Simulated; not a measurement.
## B_C (metastable 2H silicon carbide host)

All values below come from PBE, PAW (plane waves to 420 eV). Cell: 96 sites, 3×2×2; final energies on a 2×2×2 shifted mesh. Site at the start: the C site. Charged cells carry a point-charge image correction with potential alignment at far atoms. Dielectric constants: PBE linear response of the host. Host gap at this level: 2.31 eV. A cell of this size leaves errors of a few tenths of an eV. The semilocal functional narrows the gap, so deep levels can fall outside it. Spin–orbit coupling is left out. Each state is the lowest found from its start.

Formation energies E_f are given with the Fermi level at the valence-band maximum. Chemical conditions: C-rich (Δμ(C) = 0.00 eV, Δμ(B) = -0.13 eV, bounded by B4C (Cm); only phases computed here count, gases as isolated molecules at 0 K); Si-rich (Δμ(C) = -0.40 eV, Δμ(B) = -0.025 eV, bounded by B4C (Cm); only phases computed here count, gases as isolated molecules at 0 K). Reference phases: B: alpha boron, C: graphite.

| charge | moment (μB) | largest move off a lattice site (Å) | image correction with alignment (eV) | E_f, C-rich (eV) | E_f, Si-rich (eV) | above the lowest spin state (eV) |
|---|---|---|---|---|---|---|
| +1* | 0.0 | 0.06 | – | – | – | 0.00 |
| +1* | not spin-polarised | 0.06 | – | – | – | 0.00 |
| 0 | 1.0 | 0.05 | 0.00 | 2.39 | 1.89 | 0.00 |
| −1 | not spin-polarised | 0.03 | 0.19 | 2.65 | 2.15 | 0.00 |

* At this level the carrier isn't localised at the defect: at charge +1 holes occupy the valence band. Such a state is shallow or no state of the defect, and this cell gives it no level.

Starting moments that weren't kept: charge +1 began with 2 μB and ended with 0.0.

Transition levels above the valence-band maximum: ε(0/−1) = 0.26 eV. On the lower envelope of the bound states, inside the gap: (0/−1) at 0.26 eV.

Flagged in the runs: a host whose relaxation on this sampling wasn't shown to rest.
